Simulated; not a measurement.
Abridged output:

```
Relaxation: its limit of steps is 50 (relax.max_steps)
Pseudopotential: Zn, paw, valence charge 12
Pseudopotential: Se, paw, valence charge 16
Crystal: 2 atoms, lattice volume = 46.636 Å³
Basis set: ecut = 420 eV, 925 PW (Γ), exchange–correlation on 54×54×60 points (8 copies of the dense FFT grid, shifted against one another)
Bands: 18, of which v1, the nominal top of the filled ones, is band 14 counted from 1 (13 counted from 0)
Symmetry: 8 space group operations
k-points: 102 of 1000 (time reversal used)
Functional: x = pbe(κ = 0.804, μ = 0.2195149727645171), c = pbe(β = 0.06672455060314922)
SCF iter   1: F=—  HF=-8789.535994 eV  |F-HF|=—  |Δ(HF+E_count)|=         —  Δρ=8.13e-4  dr2=5.07e-4  ethr=1.77e-3  ⟨swp⟩=5.8  Hψ=9251  notcnv=0
SCF iter   2: F=—  HF=-8789.535808 eV  |F-HF|=—  |Δ(HF+E_count)|=   1.85e-4  Δρ=3.95e-4  dr2=3.82e-5  ethr=1.81e-6  ⟨swp⟩=2.1  Hψ=3242  notcnv=0
SCF 1 converged in 7 iterations: F = -8789.535836 eV  dr2 = 6.09e-11
relax step   1: F+E_penalty+E_count = -8789.53583632 eV  Δ(F+E_penalty+E_count) = +0.000e0 eV  max|allowed force component| = 1.110e-16 eV/Å  Δτ_max = 0.0000 Å  (7 SCF iters, accepted)
SCF converged after 7 iterations
Free energy (F): -8789.535836 eV
Internal energy: -8789.535836 eV  (E = F + TS)
E sigma→0 (E₀):  -8789.535836 eV
Entropy (-TS):   -0.000000 eV (-0.000 meV/atom)
Fermi energy:    7.091814 eV
--- Forces (eV/Å), atoms counted from 1 ---
  atom   1  Zn     0.00000000     0.00000000     0.00000000
  atom   2  Se    -0.00000000    -0.00000000     0.00000000
--- Stress (GPa, compression-positive) ---
        0.462704      -0.000000       0.000000
       -0.000000       0.462704       0.000000
       -0.000000       0.000000       0.802010
  P = ⅓ Tr σ = 0.5758 GPa (5.758 kbar)
--- Relaxed structure (1 steps of the walk, 1 accepted, 0 SCFs on fresh bases) ---
  atoms:
    - { symbol: Zn, position: [0.0, 0.0, 0.0] }
    - { symbol: Se, position: [0.24999999999999997, 0.24999999999999997, 0.25] }
```

**Question.** What was computed, and what are the main results?

**Answer.** ZnSe, 2 atoms in the cell, with PBE (PAW, no spin-orbit coupling). The last SCF converged to F = -8789.535836 eV, or -4394.7679 eV per atom, at a pressure of 0.58 GPa. The total energy compares only with runs of the same code, potentials and settings.

The cells carry an imposed strain or load. No phonon test of stability was made. The cell was made from ZnSe in the zinc blende structure (space group F-43m, No. 216) by this change: uniaxial strain ε_zz = −1.00 %.

Keys are those of the program.
